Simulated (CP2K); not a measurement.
Worked example: self-consistent single point of HfIr3 (Pm-3m, 4 atoms in the cell) in CP2K.

Level of theory: PBEsol, GPW, DZVP-MOLOPT-SR-GTH basis, GTH-PBE potentials (GTH_POTENTIALS) (CP2K).

The change in words: lattice scaled by 0.98. Reference geometry:
```xyz
4
Lattice="3.8709 0.0000 0.0000 0.0000 3.8709 0.0000 0.0000 0.0000 3.8709" Properties=species:S:1:pos:R:3 pbc="T T T"
Hf     0.0000     0.0000     0.0000
Ir     0.0000     1.9355     1.9355
Ir     1.9355     0.0000     1.9355
Ir     1.9355     1.9355     0.0000
```

Reference input (self-consistent single point, DFT PBEsol, GPW, DZVP-MOLOPT-SR-GTH basis, GTH-PBE potentials (GTH_POTENTIALS)): CUTOFF = 500 Ry; REL_CUTOFF = 50 Ry; SMEAR/METHOD = GAUSSIAN; SIGMA = 0.2 eV; KPOINTS/SCHEME = MONKHORST-PACK 7 7 7; XC_FUNCTIONAL = PBE:PBESOL; Hf/BASIS_SET = DZVP-MOLOPT-SR-GTH; Hf/POTENTIAL = GTH-PBE-q12; Ir/BASIS_SET = DZVP-MOLOPT-SR-GTH; Ir/POTENTIAL = GTH-PBE-q17; METHOD = GPW; EPS_DEFAULT = 1e-10. This run's input differs from it in these lines:

```diff
@@ -66,3 +66,3 @@
     &CELL
-      ABC 3.87090200 3.87090200 3.87090200
+      ABC 3.79348400 3.79348400 3.79348400
       ALPHA_BETA_GAMMA 90.00000000 90.00000000 90.00000000
```

Output (repeated stretches shortened):

```
 SCF WAVEFUNCTION OPTIMIZATION

  Step     Update method      Time    Convergence         Total energy    Change
     1 NoMix/Diag. 0.20E+00      -     1.66293790      -368.0466848709 -3.68E+02
     2 Broy./Diag. 0.20E+00      -     0.03118001      -366.7804132571  1.27E+00
     3 Broy./Diag. 0.20E+00      -     0.10634970      -365.9084436328  8.72E-01
     4 Broy./Diag. 0.20E+00      -     0.01607995      -365.6773180637  2.31E-01
     5 Broy./Diag. 0.20E+00      -     0.00819716      -365.3597405534  3.18E-01
     6 Broy./Diag. 0.20E+00      -     0.00306144      -365.3855450744 -2.58E-02
   [... 4 lines left out ...]
    11 Broy./Diag. 0.20E+00      -     0.00001127      -365.4027500345  1.11E-04
    12 Broy./Diag. 0.20E+00      -     0.00000124      -365.4027500561 -2.15E-08
    13 Broy./Diag. 0.20E+00      -     0.00000176      -365.4027527425 -2.69E-06
    14 Broy./Diag. 0.20E+00      -     0.00000001      -365.4027582909 -5.55E-06
  *** SCF run converged in    14 steps ***

  Overlap energy of the core charge distribution:               0.00000001203735
  Self energy of the core charge distribution:               -552.09980675744725
  Core Hamiltonian energy:                                    122.20368748987902
  Hartree energy:                                             102.46418791497054
  Exchange-correlation energy:                                -37.96904680248894
  Smearing free energy correction:                             -0.00178014772280
  Fermi energy:                                                 0.66805115532983

  Total energy:                                              -365.40275829089001
  Total energy (extrapolated to sigma->0):                   -365.40186821702861

                     Mulliken Population Analysis

   [... lines left out ...]

 STRESS| Analytical stress tensor [bar]
 STRESS|                        x                   y                   z
 STRESS|      x        3.82293310501E+05   1.49086292199E-04   1.49089697763E-04
 STRESS|      y        1.49086292199E-04   3.82293324161E+05   1.49087325103E-04
 STRESS|      z        1.49089697763E-04   1.49087325103E-04   3.82293283362E+05
 STRESS| 1/3 Trace                                             3.82293306008E+05
```

The run converged in 14 iterations. Against the reference run the free energy goes up by 132 meV/atom and the pressure goes from 12.79 to 38.23 GPa.

The starting cell comes from a database of computed structures (which also holds hypothetical and non-ambient phases and stackings), without a prior relaxation at this level. Its lattice was rescaled by a random factor within 2.5 % of one. For this run, on top of that: lattice scaled by 0.98. Spin polarisation is off. Values carry the incompleteness of an atom-centred basis. The potentials were made for another functional than the one used. With a pressure of about 38 GPa the cell is away from its equilibrium volume at this level.

Cost on one core of a shared machine: roughly 3 min.
